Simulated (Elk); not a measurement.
# Several settings converged on Pd (Fm-3m, 1 atom in the cell)

```
Pd
1.0
    0.00000     1.95084     1.95084
    1.95084     0.00000     1.95084
    1.95084     1.95084     0.00000
Pd
1
Direct
  0.00000   0.00000   0.00000
```

Base method: PBE, all-electron FP-LAPW, Elk's shipped species files, LAPW+lo basis (Elk).

Base settings: xctype = 20; rgkmax = 7.5; stype = 3; swidth = 0.00367493 Ha; ngridk = 10 10 10; gmaxvr = 14 1/bohr; nxoapwlo = 1; rmtscf = 0.94.

**The width of Fermi-Dirac smearing**

In this ladder: ngridk = 16 16 16.

Narrow widths need finer meshes than wide ones, so the last steps can hold mesh noise.

Only quantities that move along the ladder and can be compared are tabulated; pressure and forces are left out, as mesh noise rules them at narrow widths.

| swidth | free energy less the last step's (meV/atom) | energy extrapolated to zero width less the last step's (meV/atom) |
|---|---|---|
| 0.0367493 Ha | -1538.84 | -247.23 |
| 0.0183747 Ha | -469.14 | -94.87 |
| 0.0110248 Ha | -188.13 | -41.36 |
| 0.00734986 Ha | -80.79 | -16.97 |
| 0.00367493 Ha | 0.00 | 0.00 |

Widest swidth that holds the free energy within 5 meV/atom: not settled: the last two steps still differ by 81 meV/atom, over half the tolerance, so the ladder does not show it.

Widest swidth that holds the energy extrapolated to zero width within 2 meV/atom: not settled: the last two steps still differ by 17 meV/atom, over half the tolerance, so the ladder does not show it.

The extrapolation to zero width removes most of the smearing's effect on the energy.

**The width of Gaussian smearing**

In this ladder: stype = 0; ngridk = 16 16 16.

Narrow widths need finer meshes than wide ones, so the last steps can hold mesh noise.

Only quantities that move along the ladder and can be compared are tabulated; pressure and forces are left out, as mesh noise rules them at narrow widths.

| swidth | total energy (no entropy term) less the last step's (meV/atom) |
|---|---|
| 0.0367493 Ha | 191.41 |
| 0.0183747 Ha | 71.40 |
| 0.0110248 Ha | 36.19 |
| 0.00734986 Ha | 19.00 |
| 0.00367493 Ha | 4.33 |
| 0.00183747 Ha | 0.00 |

Widest swidth that holds the total energy (no entropy term) within 5 meV/atom: not settled: the last two steps still differ by 4.3 meV/atom, over half the tolerance, so the ladder does not show it.

**The width of Methfessel-Paxton smearing**

In this ladder: stype = 1; ngridk = 16 16 16.

Narrow widths need finer meshes than wide ones, so the last steps can hold mesh noise.

Only quantities that move along the ladder and can be compared are tabulated; pressure and forces are left out, as mesh noise rules them at narrow widths.

| swidth | total energy (no entropy term) less the last step's (meV/atom) |
|---|---|
| 0.0367493 Ha | 7.32 |
| 0.0183747 Ha | 20.26 |
| 0.0110248 Ha | 9.72 |
| 0.00734986 Ha | 3.51 |
| 0.00367493 Ha | 0.20 |
| 0.00183747 Ha | 0.00 |

Widest swidth that holds the total energy (no entropy term) within 1 meV/atom of the last step, with all finer ones: 0.00367493 Ha; the step before is off by 3.5 meV/atom.

On the base run: the starting cell has typed, rounded lattice constants, without a prior relaxation at this level. Its lattice was rescaled by up to half a per cent. Spin polarisation is off. Values depend on the basis (sphere radii, cutoffs, local orbitals), which need not be converged.

Left out of this page: 5 runs of the series outside the window shown, repeating another row's setting, or not comparable.
